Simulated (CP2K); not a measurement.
**A worked fit of the energy against the mesh, with one run withheld: BAs (R3m, 2 atoms in the cell)**

```
CELL_PARAMETERS angstrom
      3.36983     0.00000     0.00000
      1.68491     2.91836     0.00000
      1.68491     0.97279     2.75145
ATOMIC_POSITIONS crystal
  B  0.00606 0.00606 0.00606
  As 0.25000 0.25000 0.25000
```

Method: PBE, GPW, DZVP-MOLOPT-SR-GTH basis, GTH-PBE potentials (GTH_POTENTIALS) (CP2K).

Base settings: CUTOFF = 400 Ry; REL_CUTOFF = 50 Ry; SMEAR/METHOD = FERMI_DIRAC; ELECTRONIC_TEMPERATURE = 232.09 K; KPOINTS/SCHEME = MONKHORST-PACK 4 4 4; GAMMA_CENTERED = T; XC_FUNCTIONAL = PBE; B/BASIS_SET = DZVP-MOLOPT-SR-GTH-q3; B/POTENTIAL = GTH-PBE-q3; As/BASIS_SET = DZVP-MOLOPT-SR-GTH-q5.

The last step of the ladder, which sets the zero, is KPOINTS/SCHEME = MONKHORST-PACK 19 19 19.

The starting cell has typed, rounded lattice constants, without a prior relaxation at this level. Its lattice was rescaled by up to half a per cent. One atom was moved a little off its site on purpose. Values carry the incompleteness of an atom-centred basis. In the cell shown, with a pressure of about 5 GPa the cell is away from its equilibrium volume at this level.

In a gapped crystal the sum over the mesh converges exponentially with the size of the supercell that the mesh stands for: ln(ΔF) = a + b·N.

| KPOINTS/SCHEME | divisions along the first axis | F less the last step's (meV/atom) | ln of it |
|---|---|---|---|
| MONKHORST-PACK 5 5 5 | 5 | 28.57 | 3.352 |
| MONKHORST-PACK 6 6 6 | 6 | ? | ? |
| MONKHORST-PACK 7 7 7 | 7 | 3.47 | 1.244 |
| MONKHORST-PACK 8 8 8 | 8 | 1.30 | 0.262 |
| MONKHORST-PACK 9 9 9 | 9 | 0.50 | -0.693 |

Fit the line to the 4 rows given and predict the withheld one.

Means: x̄ = 7.2500, ȳ = 1.0413. Σ(x − x̄)(y − ȳ) = -8.869 and Σ(x − x̄)² = 8.750, so b = -1.014 and a = ȳ − b·x̄ = 8.3928; each further division cuts the miss by a factor of 2.8. The largest residual of the fitted rows is 0.051. At x = 6 the line gives 2.309, that is 10.1 meV/atom. The run gave 9.68 meV/atom, a miss of 0.42 meV/atom (4 %). The table is a window of a longer ladder. The rows were chosen because the form fits them, the withheld one included, so this shows the method and is no test of the form.

Left out of this page: 8 runs of the series outside the window shown, repeating another row's setting, or not comparable.
